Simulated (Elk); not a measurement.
## Several settings converged on Sc (P-3m1, 2 atoms in the cell)

```
CELL_PARAMETERS angstrom
      1.65996    -2.87514     0.00000
      1.65996     2.87514     0.00000
      0.00000     0.00000     5.28581
ATOMIC_POSITIONS crystal
  Sc 0.33333 0.66667 0.25946
  Sc 0.66667 0.33333 0.75000
```

Base method: PBE, all-electron FP-LAPW, Elk's shipped species files, LAPW+lo basis (Elk).

Base settings: xctype = 20; rgkmax = 8; swidth = 0.00367493 Ha; ngridk = 5 5 3; gmaxvr = 16 1/bohr; nxoapwlo = 1; maxscl = 100.

**Shifted k-point meshes**

In this ladder: vkloff = 0.5 0.5 0.5.

Only quantities that move along the ladder and can be compared are tabulated.

| ngridk | free energy less the last step's (meV/atom) |
|---|---|
| 2 2 1 | 269.88 |
| 3 3 2 | -11.51 |
| 5 5 3 | -6.47 |
| 7 7 4 | 1.24 |
| 9 9 5 | 0.00 |

Coarsest ngridk that holds the free energy within 5 meV/atom of the last step, with all finer ones: 7 7 4; the step before is off by 6.5 meV/atom.

**The k-point mesh at a smearing width of 0.05 eV**

In this ladder: swidth = 0.00183747 Ha.

The second cell is the first with its lattice scaled by 0.98.

Only quantities that move along the ladder and can be compared are tabulated.

| ngridk | free energy less the last step's (meV/atom) | energy of the compressed cell less the first (meV/atom) |
|---|---|---|
| 4 4 2 | -11.90 | 8.93 |
| 6 6 3 | 6.33 | 4.98 |
| 9 9 5 | -0.08 | 6.29 |
| 10 10 6 | 0.43 | 6.19 |
| 15 15 8 | 0.00 | 6.22 |

Coarsest ngridk that holds the energy of the compressed cell less the first within 0.2 meV/atom of the last step, with all finer ones: 9 9 5; the step before is off by 1.2 meV/atom.

Coarsest ngridk that holds the free energy within 2 meV/atom of the last step, with all finer ones: 9 9 5; the step before is off by 6.3 meV/atom.

**The width of Gaussian smearing**

In this ladder: ngridk = 8 8 5; stype = 0.

Narrow widths need finer meshes than wide ones, so the last steps can hold mesh noise.

Only quantities that move along the ladder and can be compared are tabulated; pressure and forces are left out, as mesh noise rules them at narrow widths.

```csv
swidth,total energy (no entropy term) less the last step's (meV/atom)
0.0367493 Ha,343.71
0.0183747 Ha,85.71
0.0110248 Ha,33.39
0.00367493 Ha,0.00
```

Widest swidth that holds the total energy (no entropy term) within 5 meV/atom: not settled: the last two steps still differ by 33 meV/atom, over half the tolerance, so the ladder does not show it.

On the base run: the starting cell has typed, rounded lattice constants, without a prior relaxation at this level. Its lattice was rescaled by up to half a per cent. One atom was moved a little off its site on purpose. Values depend on the basis (sphere radii, cutoffs, local orbitals), which need not be converged. Without a gap this mesh is coarse (it stands for a supercell whose shortest vector is 16 Å).

Left out of this page: 2 runs of the series outside the window shown, repeating another row's setting, or not comparable.
